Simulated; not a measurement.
A structure of (CdO)6/(HfC)6 rock salt (001) superlattice on CdO off equilibrium:

```yaml
crystal:
  lattice:
    - [3.37113, 0.00000, 0.00000]
    - [0.00000, 3.37113, 0.00000]
    - [0.00000, 0.00000, 27.94775]
  atoms:
    - { symbol: Cd, position: [0.00000, 0.00000, 0.00000] }
    - { symbol: O, position: [0.50000, 0.50000, 0.00000] }
    - { symbol: Cd, position: [0.50000, 0.50000, 0.08531] }
    - { symbol: O, position: [0.00000, 0.00000, 0.08531] }
    - { symbol: Cd, position: [0.00000, 0.00000, 0.17061] }
    - { symbol: O, position: [0.50000, 0.50000, 0.17061] }
    - { symbol: Cd, position: [0.50000, 0.50000, 0.25592] }
    - { symbol: O, position: [0.00000, 0.00000, 0.25592] }
    - { symbol: Cd, position: [0.00000, 0.00000, 0.34122] }
    - { symbol: O, position: [0.50000, 0.50000, 0.34122] }
    - { symbol: Cd, position: [0.50000, 0.50000, 0.42653] }
    - { symbol: O, position: [0.00000, 0.00000, 0.42653] }
    - { symbol: Hf, position: [0.00000, 0.00000, 0.50986] }
    - { symbol: C, position: [0.50000, 0.50000, 0.50986] }
    - { symbol: Hf, position: [0.50000, 0.50000, 0.59122] }
    - { symbol: C, position: [0.00000, 0.00000, 0.59122] }
    - { symbol: Hf, position: [0.00000, 0.00000, 0.67258] }
    - { symbol: C, position: [0.50000, 0.50000, 0.67258] }
    - { symbol: Hf, position: [0.50000, 0.50000, 0.75394] }
    - { symbol: C, position: [0.00000, 0.00000, 0.75394] }
    - { symbol: Hf, position: [0.00000, 0.00000, 0.83531] }
    - { symbol: C, position: [0.50000, 0.50000, 0.83531] }
    - { symbol: Hf, position: [0.50000, 0.50000, 0.91667] }
    - { symbol: C, position: [0.00000, 0.00000, 0.91667] }
```

Method: PBE (plane waves to 420 eV, PAW). Spin–orbit coupling is left out. Its k-point mesh 11×11×2, Fermi–Dirac width 0.05 eV.

What forces act on the atoms (eV/Å, in the order given), and what is the pressure?


```tsv
atom	Fx	Fy	Fz
Cd1	0.000	0.000	0.320
O2	0.000	0.000	-0.419
Cd3	0.000	0.000	0.176
O4	0.000	0.000	-0.228
Cd5	0.000	0.000	0.056
O6	0.000	0.000	-0.053
Cd7	0.000	0.000	-0.056
O8	0.000	0.000	0.053
Cd9	0.000	0.000	-0.176
O10	0.000	0.000	0.228
Cd11	0.000	0.000	-0.320
O12	0.000	0.000	0.419
Hf13	0.000	0.000	-0.778
C14	0.000	0.000	0.385
Hf15	0.000	0.000	0.027
C16	0.000	0.000	-0.274
Hf17	0.000	0.000	0.002
C18	0.000	0.000	-0.078
Hf19	0.000	0.000	-0.002
C20	0.000	0.000	0.078
Hf21	0.000	0.000	-0.027
C22	0.000	0.000	0.274
Hf23	0.000	0.000	0.778
C24	0.000	0.000	-0.385
```

Pressure: -2.28 GPa.
